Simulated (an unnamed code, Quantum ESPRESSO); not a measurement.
**One structure in several programs: B6Pb (Pm-3m, 7 atoms in the cell)**

Self-consistent single point.

```xyz
7
Lattice="4.1526 0.0000 0.0000 0.0000 4.1526 0.0000 0.0000 0.0000 4.1526" Properties=species:S:1:pos:R:3 pbc="T T T"
B      0.8430     2.0763     2.0763
B      3.3096     2.0763     2.0763
B      2.0763     0.8430     2.0763
B      2.0763     3.3096     2.0763
B      2.0763     2.0763     0.8430
B      2.0763     2.0763     3.3096
Pb     0.0000     0.0000     0.0000
```

Shared settings, as the unnamed code writes them: kpoints.mp_grid.grid = 4 4 4; magnetization.spin_orbit = true; scf.occupations.method = fixed. Potentials and cutoffs stand in the table.

```json
[
 {"code": "unnamed code", "model": "LDA (PW92) with spin-orbit coupling, PAW files made with PBE", "pressure (GPa)": "0.93", "largest force (eV/Å)": "0.016", "gap on the mesh (eV)": "0.211", "cutoff": "default"},
 {"code": "Quantum ESPRESSO", "model": "LDA (PZ), spin-orbit coupling, PseudoDojo fully relativistic norm-conserving (PBE) pseudopotentials", "pressure (GPa)": "5.48", "largest force (eV/Å)": "0.254", "gap on the mesh (eV)": "0.115", "cutoff": "80 Ry"}
]
```

Gaps are read on the mesh.

The spread over the programs that give each value: pressure within 4.55 GPa; largest force within 0.238 eV/Å; gap on the mesh within 0.096 eV.

The unnamed code's pressure is given at a fixed set of plane waves, as the other plane-wave codes print theirs; with its correction for the finite basis it is 1.13 GPa (the shift of 0.20 GPa shows how far the cutoff is from converged). The same LDA comes in different parametrisations, which differ only slightly and don't explain this spread. Both programs run LDA on potentials made with PBE. This mismatch can shift pressures, forces and gaps by different amounts for each set of potentials, so the spread doesn't show how well the programs agree on LDA itself.

The starting cell comes from a database of computed structures (which also holds hypothetical and non-ambient phases and stackings), without a prior relaxation at this level. Its lattice was rescaled by a random factor within 2.5 % of one.

Left out of this page: FLEUR (with a known weakness of the program).

Keys are those of the unnamed code.
